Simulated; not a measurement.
**Element substitutions in SiC**

The reference is SiC in the wurtzite structure (space group P6_3mc, No. 186).

```
SiC
1.0
    3.07595     0.00000     0.00000
   -1.53798     2.66386     0.00000
    0.00000     0.00000     5.04779
Si C
2 2
Direct
  0.66667   0.33333   0.00051
  0.33333   0.66667   0.50051
  0.66667   0.33333   0.62469
  0.33333   0.66667   0.12469
```

Each row replaces one element on all its sites; cell and atoms are relaxed.

Levels (PAW, earlier PAW set): PBEsol (420 eV, no SOC); r2SCAN (500 eV, no spin-orbit coupling); PBEsol+SOC (420 eV, spin-orbit coupling included).

Band gaps by level, all at the geometries relaxed with PBEsol:

```
case     PBEsol   r2SCAN  PBEsol+SOC
------  -------  -------  ----------
base    2.13 eV  2.65 eV     2.12 eV
C → Ge  0.35 eV  0.65 eV     0.29 eV
C → Be     zero     zero        zero
```

Single points use the geometry relaxed with PBEsol. The spin-orbit shifts are approximate. Whether these cells are dynamically stable was not tested. As relaxed here, BeSi is a hypothetical phase, not in the database extracts checked. For SiGe in this form, whether it has been made was not checked. The runs without spin-orbit coupling are not spin-polarised. BeSi (to P6_3/mmc) changed shape or symmetry markedly on relaxing and may have left the parent's structure type. The zero or small gap of SiGe can change with the level of theory.
